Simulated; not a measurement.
Consider Mg$_{2}$Sn (space group Fm-3m, No. 225; a = 6.8176 Å; relaxed with 0.1 eV smearing). Axes: x, y, z lie along the cube axes.

Computed with PBE, without spin-orbit coupling.

Before the change:

| Property | Result |
|---|---|
| Shortest interatomic distance | 2.952 Å |
| Pressure | 0.0 GPa |

Modification: biaxial strain −1.57 %, plane normal [111], relaxed out of plane (Cartesian); in-plane vectors clamped, the third vector and the atoms free.

Problem. Estimate the effect on the shortest interatomic distance.

Solution. The shortest interatomic distance drops by 0.033 Å to 2.919 Å.

Problem. What does the calculation give for the out-of-plane strain after the change?

Solution. The out-of-plane strain amounts to +0.83 %.

Problem. Estimate the effect on the pressure.

Solution. The pressure (mean of the normal stresses, compression positive) goes from zero to 1.0 GPa.

Whether these cells are dynamically stable was not tested.
